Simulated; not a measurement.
A periodic model of molten La6Ti14O37: The frame is taken from the liquid, at a set temperature of 2600 K (mean kinetic temperature of the stretch 2703 K), run with the CHGNet potential and a short-range wall. O atoms were pushed apart under 1.9 Å during the dynamics, to hinder bonds among them. The volume is set by the preparation, not predicted. It is a model cell: composition and starting density were chosen by hand, and all elements were melted together. The stretch lasted under a few ps.

```xyz
57
Lattice="9.2149 0.0000 0.0000 0.0000 9.2149 0.0000 0.0000 0.0000 9.2149" Properties=species:S:1:pos:R:3 pbc="T T T"
La     6.3508     8.5459     6.5284
La     7.4899     3.4925     2.3888
La     2.7971     7.4348     4.9575
La     4.8221     6.6874     2.1211
La     5.5713     0.5498     3.4162
La     6.6742     3.4912     6.9890
Ti     7.4725     0.3875     0.3224
Ti     4.4050     4.1465     4.9254
Ti     8.1704     6.6173     0.5219
Ti     2.8592     1.8253     6.3547
Ti     1.9697     4.9348     0.4699
Ti     1.1134     8.5986     8.8035
Ti     0.3614     2.7680     8.4246
Ti     8.5500     7.2536     3.6039
Ti     4.9831     2.0753     9.1923
Ti     4.1380     6.6453     7.8729
Ti     0.0512     1.2977     3.8749
Ti     9.1877     5.9128     7.0537
Ti     2.2345     0.5687     1.8515
Ti     1.2475     4.2779     3.9260
O      8.6473     7.0381     5.3040
O      0.1462     3.5019     0.9827
O      3.2030     6.1539     0.4453
O      9.1585     4.1979     7.3602
O      0.6219     0.7475     0.4920
O      4.8650     2.5149     6.1875
O      3.4973     8.9214     2.6811
O      7.9672     1.8530     8.4892
O      2.6153     2.9901     4.9791
O      6.3547     6.1492     1.0501
O      0.5616     5.9002     8.8692
O      5.7596     3.5137     9.2140
O      2.0447     4.6864     2.5469
O      1.3531     1.4257     7.4467
O      7.2961     1.2547     5.1302
O      5.7800     1.3540     1.4345
O      2.4489     7.3220     7.2863
O      1.0587     5.9106     5.1410
O      3.3592     1.4813     0.8719
O      1.5125     1.9193     2.8505
O      8.0229     1.4173     2.5455
O      0.6939     8.7430     3.6181
O      6.6531     7.7795     3.5528
O      3.4546     0.6076     5.4707
O      1.6377     7.7649     1.0106
O      3.4867     5.5079     3.8392
O      4.9897     7.8786     8.8447
O      5.9749     0.7689     8.3604
O      4.5430     7.7825     6.0861
O      2.6433     3.6490     8.6554
O      4.2082     5.4332     6.1905
O      8.2244     8.1658     8.4011
O      8.0374     8.2651     1.3717
O      8.9380     3.3315     4.2315
O      8.6668     5.6477     2.3999
O      5.4119     3.9555     3.3102
O      7.3619     5.8009     7.5324
```

Computed with PBE, scalar-relativistic without spin-orbit coupling (plane waves to 420 eV, PAW). Sampling: the zone centre alone; Fermi-Dirac width 0.1 eV; no spin polarisation.

Question: What static pressure (without the ions' kinetic part) does the frame have on this sampling and cutoff?

Answer: 5.01 GPa

Question: What forces act on the atoms?

Answer: 
| atom | Fx | Fy | Fz |
|---|---|---|---|
| La1 | 3.47 | 0.77 | 0.07 |
| La2 | -1.31 | 2.59 | -1.42 |
| La3 | -2.10 | -0.28 | -1.08 |
| La4 | -3.01 | -0.17 | 1.51 |
| La5 | 0.66 | 1.63 | 2.38 |
| La6 | 1.62 | -0.32 | 0.12 |
| Ti7 | -0.07 | 1.84 | 0.35 |
| Ti8 | -3.38 | 0.79 | -3.18 |
| Ti9 | -2.91 | -0.42 | 1.75 |
| Ti10 | 0.71 | 3.22 | 0.96 |
| Ti11 | -0.46 | -2.95 | 2.44 |
| Ti12 | 0.11 | -2.22 | -1.82 |
| Ti13 | 1.29 | -1.44 | 3.47 |
| Ti14 | -0.95 | 0.70 | -0.68 |
| Ti15 | -4.15 | -4.36 | 1.38 |
| Ti16 | -2.17 | 1.72 | 0.07 |
| Ti17 | -1.68 | 0.32 | -0.80 |
| Ti18 | -0.70 | 1.36 | -2.31 |
| Ti19 | -1.91 | 0.48 | -0.27 |
| Ti20 | 1.48 | 0.73 | 3.93 |
| O21 | -3.61 | 1.67 | 1.80 |
| O22 | 0.97 | -0.11 | -3.46 |
| O23 | 2.46 | -0.35 | -1.33 |
| O24 | 0.16 | -2.90 | -1.72 |
| O25 | -0.41 | 1.89 | 0.89 |
| O26 | -0.75 | 1.25 | 0.76 |
| O27 | 2.03 | -2.14 | 1.94 |
| O28 | 1.23 | 1.67 | -0.72 |
| O29 | -0.49 | 2.29 | -0.40 |
| O30 | 5.09 | -1.60 | -2.78 |
| O31 | -0.85 | 1.71 | -0.40 |
| O32 | 1.86 | 3.93 | -0.84 |
| O33 | -0.37 | -0.05 | -5.46 |
| O34 | 0.48 | -0.55 | -0.90 |
| O35 | 0.40 | -0.67 | 0.08 |
| O36 | 2.04 | -0.14 | -0.06 |
| O37 | -1.30 | 0.48 | 1.86 |
| O38 | 1.84 | -4.24 | 0.00 |
| O39 | -0.11 | 0.39 | -1.47 |
| O40 | -0.72 | -0.20 | 1.35 |
| O41 | 0.93 | -2.28 | 0.20 |
| O42 | -0.95 | -0.30 | 0.38 |
| O43 | 0.46 | -0.39 | 0.41 |
| O44 | -0.03 | -2.60 | -1.77 |
| O45 | -0.10 | 2.03 | -0.34 |
| O46 | 2.01 | 0.25 | 1.37 |
| O47 | -0.45 | -1.99 | -1.36 |
| O48 | -0.45 | 0.18 | -1.63 |
| O49 | 1.70 | -0.55 | 1.10 |
| O50 | -1.11 | 0.45 | -0.18 |
| O51 | 1.84 | -1.44 | 2.18 |
| O52 | 1.49 | -0.12 | -1.99 |
| O53 | -0.10 | -1.83 | 2.91 |
| O54 | -0.61 | -1.00 | 0.21 |
| O55 | -0.07 | 2.63 | 0.40 |
| O56 | 0.18 | -0.25 | 2.38 |
| O57 | 0.74 | 0.91 | -0.29 |
(forces in eV/Å)
